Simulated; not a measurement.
Antifluorite K2O, treated with r²SCAN+rVV10 (PAW).

Numerical settings: plane-wave cutoff 560 eV, 10×10×10 k mesh, Fermi–Dirac smearing 0.01 eV, scalar-relativistic PAW data made under PBE.

Energies at three volumes about the minimum:

| V (Å³/atom) | E − E_lowest (meV/atom) |
|---|---|
| 20.634 | 0.94 |
| 21.055 | 0.00 |
| 21.476 | 0.86 |

Question: Fit a parabola by hand: where is the minimum, what lattice constant follows, and what is the bulk modulus?

Answer: Slopes: (0.00 − 0.94)/(21.055 − 20.634) = -2.233 and (0.86 − 0.00)/(21.476 − 21.055) = 2.043 meV/Å³. Curvature E″ = 2 × (2.043 − (-2.233))/(21.476 − 20.634) = 10.157 meV/Å⁶. From the middle of the first interval, the slope vanishes at V0 = 20.8445 − (-2.233)/10.157 = 21.064 Å³/atom. B = V0 E″ = 21.064 × 10.157 meV/Å³ × 0.1602 GPa per meV/Å³ = 34.3 GPa. With 12 atoms in the cube, a = (12 × 21.064)^(1/3) = 6.323 Å. The full Birch–Murnaghan fit to all volumes gives V0 = 21.056 Å³/atom and B0 = 34.2 GPa.

Measured, for comparison: lattice constant a 6.440 Å (temperature not stated, no zero-point or thermal correction; as tabulated in Syrotyuk et al. (2015), arXiv:1510.06546).
